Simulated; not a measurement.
**C: C interstitial (started 1.79 Å from the nearest host atom), symmetric start**

Take a 24-atom supercell of C in the graphite type structure (space group P6_3/mmc, No. 194; a = 2.4583 Å, c = 6.5635 Å; layered, stacked along the Cartesian z axis) at its relaxed geometry as the base.

Now apply this change: a neutral C interstitial (started 1.79 Å from the nearest host atom), symmetric start, atoms relaxed at fixed cell.

The values are results of PBEsol-D3(BJ), no spin-orbit coupling, not measurements. Settings: 7×7×7 k-points, 0.05 eV Fermi–Dirac smearing.

```json
{
 "pressure": "4.6 GPa (base 0.0 GPa)",
 "largest_displacement_of_a_host_atom_from_its_site_in_the_perfect_cell": "0.76 Å",
 "final_site_of_the_added_atom": "4 C at 1.57 Å"
}
```

Most of the largest displacement is a rigid slide, not a local distortion: the two layers slid in opposite directions within their planes, from AB to AA stacking, and the added atom now bridges a C–C bond in each. The cell is small, so the values are those of an ordered compound at a high defect concentration; dilute-limit values will differ, and such a slide of whole layers isn't expected there. A case with no gap was solved on a k-mesh chosen for an insulator, which is coarse for it. The defect started on the symmetric site and kept its symmetry, so it may sit on a saddle. The defect cell is not spin-polarised. The D3 term's C6 switches between coordination references near this geometry, which can add small steps to energies.
